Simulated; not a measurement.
Response to strain in VPbO3

Base system: VPbO3 (space group P4mm, No. 99; a = 3.7511 Å, c = 4.7323 Å; ferromagnetic). Axes: x, y, z lie along a, b, c of the conventional cell.

Strains are applied to the cell and any free atomic positions relax; under biaxial strain the out-of-plane vector relaxes too.

All numbers come from PBEsol (plane waves to 420 eV, PAW, no spin-orbit coupling).

Notes on the quantities. pressure: mean of the normal stresses, compression positive.

| variant | pressure | volume per atom | largest site moment |
|---|---|---|---|
| base | 0.0 GPa | 13.32 Å³ | 0.67 μB |
| biaxial strain −1.68 %, plane normal [001], relaxed out of plane | 2.0 GPa | 13.23 Å³ | 0.67 μB |
| isotropic strain −2.38 % | 6.7 GPa | 12.39 Å³ | 0.68 μB |
| isotropic strain +2.33 % | -4.5 GPa | 14.27 Å³ | 0.67 μB |

The magnetic state is the one reached from the starting moments; the real material's order can differ, and small cells can't hold many antiferromagnetic ones. Whether these cells are dynamically stable was not tested. No Hubbard U is applied, and correlation can decide whether such a compound is a metal.

The program is a quantum-chemistry and plane-wave code.
